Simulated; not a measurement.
## A computed series for KNbO3: response to strain

The reference is KNbO3 in the cubic perovskite structure (space group Pm-3m, No. 221).

```
KNbO3
1.0
    4.02662     0.00000     0.00000
    0.00000     4.02662     0.00000
    0.00000     0.00000     4.02662
K Nb O
1 1 3
Direct
  0.00000   0.00000   0.00000
  0.50000   0.50000   0.50000
  0.00000   0.50000   0.50000
  0.50000   0.50000   0.00000
  0.50000   0.00000   0.50000
```

Cartesian axes are those of the cell as printed.

Strains are applied to the cell and any free atomic positions relax; under biaxial strain the out-of-plane vector relaxes too.

The values are results of PBE (PAW, no SOC), earlier PAW set, not measurements.

Notes on the quantities. pressure: mean of the normal stresses, compression positive.

| variant | smallest direct gap | pressure | band gap | gap character |
|---|---|---|---|---|
| base | 2.19 eV | 0.00 GPa | 1.53 eV | indirect, R → Γ |
| biaxial strain −0.99 %, plane normal [001], relaxed out of plane | 2.20 eV | 2.97 GPa | [?] | indirect, A → Γ |
| biaxial strain +0.66 %, plane normal [001], relaxed out of plane | 2.16 eV | -1.80 GPa | 1.50 eV | indirect, A → Γ |
| biaxial strain +1.98 %, plane normal [001], relaxed out of plane | 2.10 eV | -5.00 GPa | 1.43 eV | indirect, A → Γ |
| biaxial strain +1.19 %, plane normal [110], relaxed out of plane | 2.09 eV | -2.69 GPa | 1.46 eV | indirect, T → Γ |
| isotropic strain −1.17 % | 2.25 eV | 6.71 GPa | 1.61 eV | indirect, R → Γ |
| isotropic strain +1.50 % | 2.10 eV | -7.09 GPa | 1.44 eV | indirect, R → Γ |
| isotropic strain +5.32 % | 1.84 eV | [?] | 1.21 eV | indirect, R → Γ |

**Question.** What belongs in the blanks?

**Answer.** 
- biaxial strain −0.99 %, plane normal [001], relaxed out of plane, band gap: 1.56 eV
- isotropic strain +5.32 %, pressure: -19.15 GPa

No phonon test of stability was made. Many cubic perovskites are stable only at high temperature; tilts and polar distortions were not tested. This is not the structure that KNbO3 has at room temperature and ambient pressure. Labels are those of the standard path for the cell's own space group.
